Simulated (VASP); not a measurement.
# KCl: band gap against strain

KCl (rock salt, Fm-3m, 32.522 Å³/atom and stress up to 0.02 GPa in the relaxed cell, cube axes along x, y and z) under an equal strain ε along x and y, with z held. PBE in VASP (plane waves, PAW), 480 eV, 8×8×8 Γ-centred mesh, Gaussian smearing 0.05 eV; ions are relaxed, or left where forces stay under 0.02 eV/Å, within the symmetry of each cell. Gaps are the smallest on the run's k-mesh, which can miss an edge that lies off it, without spin-orbit coupling; in all rows the valence edge lies at Γ and the conduction edge at Γ.

Here s stands for strain and Eg for gap.

```
strain (%)  gap (eV)
----------  --------
0.00           5.041
0.50           5.007
1.00           4.973
1.50           4.941
3.00               ?
```

The 4 complete rows are fitted with a straight line, Eg against s. Means: s 0.75000, Eg 4.9905. About the means, the sum of products is -0.083500 and the sum of squares of s is 1.2500; the slope is their ratio. Least squares gives Eg = 5.0406 - 0.06680·s. Residuals (row less fit): 0.0004, -0.0002, -0.0008, 0.0006; standard error 0.0008 (degrees of freedom: 2). Over these rows the gap moves by -6.68 ± 0.07 eV per unit strain.

**Question.** What does the fit predict for Eg at s = 3.00, and how far is the calculated value from it?

**Answer.** Eg = 5.0406 - 0.06680 × 3.0 = 4.8402 eV. The calculation gives 4.846 eV, 0.0058 eV above the prediction (3.0 % of the range of Eg over all five rows, this one included). The row lies outside the fitted rows, so this is an extrapolation. From the scatter of the fitted rows alone, a prediction at this place has a standard error of 0.0018 eV, so the miss is 3.2 times that.

A polynomial of degree 2 through the 6 other runs of the series gives 4.846 there, so most of the miss is curvature that the fit leaves out. Rows are the converged runs of the series near zero and its far end, less any whose ions stayed unrelaxed beside relaxed ones; series whose fitted rows scatter by over a few per cent of the range, as at a crossing or softening among them, aren't shown in this form. Most that stay on the fit to the last digits aren't either.
